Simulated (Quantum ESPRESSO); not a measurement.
**Worked example: self-consistent single point of Na3Pd (I4/mmm, 4 atoms in the cell) in Quantum ESPRESSO**

Level of theory: LDA (PZ), GBRV 1.5 ultrasoft (LDA) pseudopotentials (plane waves; Quantum ESPRESSO).

The input file:

```fortran
&CONTROL
  calculation = 'scf',
  prefix = 'run',
  outdir = './tmp',
  pseudo_dir = './',
  tprnfor = .true.,
  tstress = .true.,
/
&SYSTEM
  ibrav = 0,
  nat = 4,
  ntyp = 2,
  ecutwfc = 40,
  ecutrho = 320,
  occupations = 'smearing',
  smearing = 'fermi-dirac',
  degauss = 0.0073499,
/
&ELECTRONS
  conv_thr = 1e-10,
/
ATOMIC_SPECIES
Na    22.9898  na_lda_v1.5.uspp.F.UPF
Pd   106.4200  pd_lda_v1.4.uspp.F.UPF
CELL_PARAMETERS {angstrom}
  -2.3824510000     2.3824510000     4.2148770000
   2.3824510000    -2.3824510000     4.2148770000
   2.3824510000     2.3824510000    -4.2148770000
ATOMIC_POSITIONS {crystal}
Na    0.7500000000    0.2500000000    0.5000000000
Na    0.2500000000    0.7500000000    0.5000000000
Na    0.5000000000    0.5000000000    0.0000000000
Pd    0.0000000000    0.0000000000    0.0000000000
K_POINTS {automatic}
5 5 5  0 0 0
```

Output (repeated stretches shortened):

```
     Message from routine setup:
     using ibrav=0 with symmetry is DISCOURAGED, use correct ibrav instead
     G-vector sticks info
     --------------------
     sticks:   dense  smooth     PW     G-vecs:    dense   smooth      PW
     Sum        2577    1289    385                62333    22069    3569

     bravais-lattice index     =            0
     lattice parameter (alat)  =      10.1971  a.u.
     unit-cell volume          =     645.7872 (a.u.)^3
     number of atoms/cell      =            4
     number of atomic types    =            2
     number of electrons       =        43.00
     number of Kohn-Sham states=           26
     kinetic-energy cutoff     =      40.0000  Ry
     charge density cutoff     =     320.0000  Ry
     scf convergence threshold =      1.0E-10
     mixing beta               =       0.7000
     number of iterations used =            8  plain     mixing
     Exchange-correlation=  SLA  PZ   NOGX NOGC
                           (   1   1   0   0   0   0   0)

     crystal axes: (cart. coord. in units of alat)
               a(1) = (  -0.441518   0.441518   0.781104 )
               a(2) = (   0.441518  -0.441518   0.781104 )
               a(3) = (   0.441518   0.441518  -0.781104 )

     reciprocal axes: (cart. coord. in units 2 pi/alat)
               b(1) = (  0.000000  1.132457  0.640119 )
               b(2) = (  1.132457  0.000000  0.640119 )
               b(3) = (  1.132457  1.132457  0.000000 )

     ./na_lda_v1.5.uspp.F.UPF
     Pseudo is Ultrasoft, Zval =  9.0
     Using radial grid of  819 points,  5 beta functions with:
     Q(r) pseudized with  8 coefficients,  rinner =    1.250   1.250   1.250
                                                       1.250   1.250

     ./pd_lda_v1.4.uspp.F.UPF
     Pseudo is Ultrasoft + core correction, Zval = 16.0
     Using radial grid of  887 points,  6 beta functions with:
     Q(r) pseudized with  8 coefficients,  rinner =    1.130   1.130   1.130
                                                       1.130   1.130

     atomic species   valence    mass     pseudopotential
     Na                9.00    22.98980     Na( 1.00)
     Pd               16.00   106.42000     Pd( 1.00)

     16 Sym. Ops., with inversion, found

   Cartesian axes

     site n.     atom                  positions (alat units)
         1        Na     tau(   1) = (   0.0000000   0.4415178   0.3905522  )
         2        Na     tau(   2) = (   0.4415178   0.0000000   0.3905522  )
         3        Na     tau(   3) = (   0.0000000   0.0000000   0.7811044  )
         4        Pd     tau(   4) = (   0.0000000   0.0000000   0.0000000  )

     number of k points=    18  Fermi-Dirac smearing, width (Ry)=  0.0073
                       cart. coord. in units 2pi/alat
        k(    1) = (   0.0000000   0.0000000   0.0000000), wk =   0.0160000
        k(    2) = (   0.2264915   0.2264915   0.0000000), wk =   0.0640000
        k(    3) = (   0.4529829   0.4529829   0.0000000), wk =   0.0640000
   [... 15 lines left out ...]

     Dense  grid:    62333 G-vectors     FFT dimensions: (  60,  60,  60)

     Smooth grid:    22069 G-vectors     FFT dimensions: (  45,  45,  45)

     Initial potential from superposition of free atoms

     starting charge      42.4834, renormalised to      43.0000

     negative rho (up, down):  7.282E-02 0.000E+00

     Self-consistent Calculation

     iteration #  1     ecut=    40.00 Ry     beta= 0.70
     Davidson diagonalization with overlap
     ethr =  1.00E-02,  avg # of iterations =  4.8

     negative rho (up, down):  7.189E-02 0.000E+00

     total energy              =    -483.73821977 Ry
     estimated scf accuracy    <       0.74835097 Ry

     iteration #  2     ecut=    40.00 Ry     beta= 0.70
     Davidson diagonalization with overlap
     ethr =  1.74E-03,  avg # of iterations =  2.2

     negative rho (up, down):  7.353E-02 0.000E+00

     total energy              =    -483.91427623 Ry
     estimated scf accuracy    <       1.99265542 Ry

     iteration #  3     ecut=    40.00 Ry     beta= 0.70
     Davidson diagonalization with overlap
     ethr =  1.74E-03,  avg # of iterations =  2.1

     negative rho (up, down):  7.362E-02 0.000E+00

     total energy              =    -484.15837491 Ry
     estimated scf accuracy    <       0.04084697 Ry

   [... 7 blocks of this kind left out ...]

     iteration # 11     ecut=    40.00 Ry     beta= 0.70
     Davidson diagonalization with overlap
     ethr =  1.36E-12,  avg # of iterations =  2.5

     negative rho (up, down):  7.365E-02 0.000E+00

     total energy              =    -484.17121891 Ry
     estimated scf accuracy    <          2.8E-10 Ry

     iteration # 12     ecut=    40.00 Ry     beta= 0.70
     Davidson diagonalization with overlap
     ethr =  6.47E-13,  avg # of iterations =  2.0

     negative rho (up, down):  7.365E-02 0.000E+00

     End of self-consistent calculation

          k = 0.0000 0.0000 0.0000 (  2777 PWs)   bands (ev):

   -47.3467 -46.9624 -46.9566 -44.1550 -44.1385 -44.1385 -19.9025 -19.8364
   -19.8364 -19.5071 -19.5071 -19.4557 -19.4557 -19.4526 -19.4515   0.6303
     2.9681   3.0340   3.0547   3.0547   3.1896   8.5085   8.6696   8.6696
     9.0236   9.8488

          k = 0.2265 0.2265 0.0000 (  2753 PWs)   bands (ev):

   -47.3466 -46.9615 -46.9576 -44.1550 -44.1385 -44.1385 -19.9030 -19.8384
   -19.8364 -19.5074 -19.4882 -19.4764 -19.4553 -19.4523 -19.4506   1.1841
     2.9768   3.0700   3.0737   3.0859   3.1271   7.1901   7.2827   7.3548
     9.1243   9.5562

   [... 16 blocks of this kind left out ...]

     the Fermi energy is     4.7645 ev

!    total energy              =    -484.17121891 Ry
     estimated scf accuracy    <          1.1E-11 Ry
     smearing contrib. (-TS)   =      -0.00274338 Ry
     internal energy E=F+TS    =    -484.16847553 Ry

     The total energy is F=E-TS. E is the sum of the following terms:
     one-electron contribution =    -333.57413381 Ry
     hartree contribution      =     177.35432975 Ry
     xc contribution           =     -72.93661695 Ry
     ewald contribution        =    -255.01205452 Ry

     convergence has been achieved in  12 iterations

     negative rho (up, down):  7.365E-02 0.000E+00

     Forces acting on atoms (cartesian axes, Ry/au):

     atom    1 type  1   force =     0.00000000    0.00000000    0.00000000
   [... zero for the other atoms too ...]

     Total force =     0.000000     Total SCF correction =     0.000000

     negative rho (up, down):  7.365E-02 0.000E+00
          total   stress  (Ry/bohr**3)                   (kbar)     P=      -27.51
  -0.00017923   0.00000000   0.00000000          -26.37        0.00        0.00
   0.00000000  -0.00017923   0.00000000            0.00      -26.37        0.00
   0.00000000   0.00000000  -0.00020255            0.00        0.00      -29.80

   JOB DONE.
```

The run converged in 12 iterations.

The starting cell comes from a database of computed structures (which also holds hypothetical and non-ambient phases and stackings), without a prior relaxation at this level. Its lattice was rescaled by up to half a per cent. Spin polarisation is off.

Cost on one core of a shared machine: roughly 60 s.
